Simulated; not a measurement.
Co on a cation site across 3 hosts. All values below come from PBE, PAW (plane waves to 420 eV). Charged cells are image-corrected; levels hold to tenths of an eV, spin–orbit coupling is left out, only levels at least 0.1 eV inside the gap count (those within 0.2 eV of an edge may still be shallow), and each charge state is the lowest found from two starting magnetic moments. In MgO the +1 state is low-spin, without a moment; the start at 4 μB lost its moment too, so a high-spin +1 state wasn't reached, and if it lies lower, the (+1/0) level there moves up.

| host | site at the start | sites, k-points | gap (eV) | localised charge states | levels above the VBM (eV) |
|---|---|---|---|---|---|
| metastable zinc-blende AlN | the Al site | 64, 2×2×2 shifted | 3.31 | +1, 0, −1 | (+1/0) 0.77; (0/−1) 1.84 |
| rock-salt MgO | the Mg site | 64, 2×2×2 shifted | 4.46 | +1, 0, −1 | (+1/0) 1.73; (0/−1) 3.41 |
| wurtzite AlN | the Al site | 96, 2×2×2 shifted | 4.03 | +1, 0, −1 | (+1/0) 0.63; (0/−1) 1.72 |

The lowest level as a share of the gap: wurtzite AlN: 0.63 / 4.03 = 0.16; metastable zinc-blende AlN: 0.77 / 3.31 = 0.23; rock-salt MgO: 1.73 / 4.46 = 0.39.
